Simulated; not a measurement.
Take BeSe in the zinc blende structure (space group F-43m, No. 216) as the base.

```
CELL_PARAMETERS angstrom
      0.00000     2.58878     2.58878
      2.58878     0.00000     2.58878
      2.58878     2.58878     0.00000
ATOMIC_POSITIONS crystal
  Be 0.00000 0.00000 0.00000
  Se 0.25000 0.25000 0.25000
```

Cartesian axes are those of the cell as printed.

Calculations: unnamed code, PBE, PAW, cutoff 420 eV, no spin-orbit coupling.

Strains are applied to the cell and any free atomic positions relax.

One change was made to it. Results:

```csv
quantity,base,after
energy relative to the base (free energy F),0 meV/atom,+2.9 meV/atom
"valence-band top at Γ (three highest levels, from the VBM)","0.00, 0.00, 0.00 eV","0.00, -0.11, -0.21 eV"
band gap,2.67 eV,2.54 eV
smallest direct gap,4.22 eV,4.05 eV
```

Task: Which change produced these results?
(A) tensor shear ε_xy = +1.43 %
(B) tensor shear ε_xy = +0.29 %
(C) tensor shear ε_xy = +1.14 %
(D) tensor shear ε_xy = +1.71 %

Result: A, tensor shear ε_xy = +1.43 %. For comparison, the valence-band top at Γ in the other runs: tensor shear ε_xy = +1.71 % gives 0.00, -0.14, -0.25 eV; tensor shear ε_xy = +0.29 % gives 0.00, -0.02, -0.04 eV; tensor shear ε_xy = +1.14 % gives 0.00, -0.09, -0.16 eV.

No phonon test of stability was made.
